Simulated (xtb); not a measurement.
xtb 6.7.1, GFN2-xTB: La(F)(acac)2 (CC1=CC(C)=[O]->[La]2([F])([O]1)[O]C(C)=CC(C)=[O]->2), 30 atoms. The geometry is a generated start, not checked to be a minimum at this level.

| Property | Result |
|---|---|
| method | GFN2-xTB |
| --acc | 1 (default) |
| --etemp (K) | 300 (default) |
| detailed input (--input) | none: ANC optimiser, Lindh (1995) Hessian, microcycle=20, maxdispl=1.0, hlow=0.01 (default) |
| basis functions | 84 |
| valence electrons | 88 |

```xyz
30

La     0.0199     0.0342    -0.0185
F     -0.7868    -1.1838     1.3378
C      2.0084    -3.4258    -1.8865
C      1.8958    -2.1492    -1.0840
C      2.8532    -1.9069    -0.0881
C      2.8934    -0.7558     0.7121
C      4.0170    -0.6262     1.7160
O      2.0660     0.2011     0.6498
O      0.9449    -1.3667    -1.3815
H      3.0337    -3.7770    -1.9417
H      1.3994    -4.1900    -1.4055
H      1.6119    -3.2600    -2.8855
H      3.6187    -2.6528     0.0650
H      3.6821    -1.0434     2.6648
H      4.9066    -1.1578     1.3938
H      4.2425     0.4262     1.8718
C     -3.9596     0.6725    -1.7859
C     -2.7160     1.0055    -0.9926
C     -2.8287     1.9368     0.0498
C     -1.7590     2.3705     0.8469
C     -2.0411     3.4131     1.9057
O     -0.5632     1.9685     0.7382
O     -1.6422     0.4293    -1.3384
H     -4.6364     1.5192    -1.8428
H     -3.6750     0.3492    -2.7843
H     -4.4719    -0.1536    -1.2951
H     -3.8029     2.3591     0.2426
H     -1.1373     3.9858     2.0999
H     -2.8495     4.0746     1.6106
H     -2.3237     2.9032     2.8257
```

Charge 0 and multiplicity 1 are set for this test and not shown to be the ground state.

The structure is relaxed from this start with --opt LEVEL for the levels crude, sloppy, loose, lax, normal, tight, vtight, extreme, once each. Up to the end of the extreme run atoms move by at most 0.30 Å along an axis.

Problem. Which level is enough to come within 1 meV of the tightest end point?

Solution. normal: 16 cycles against 42, ending 0.22 meV above.

```
level    cycles  energy above the extreme run (meV)  gradient norm (eV/Å)
-------  ------  ----------------------------------  --------------------
crude         1                                  21                 0.081
sloppy        1                                  21                 0.081
loose         1                                  21                 0.081
lax           1                                  21                 0.081
normal       16                                0.22                 0.025
tight        17                                0.19                 0.028
vtight       31                               0.033                0.0082
extreme      42                                   —               0.00095
```
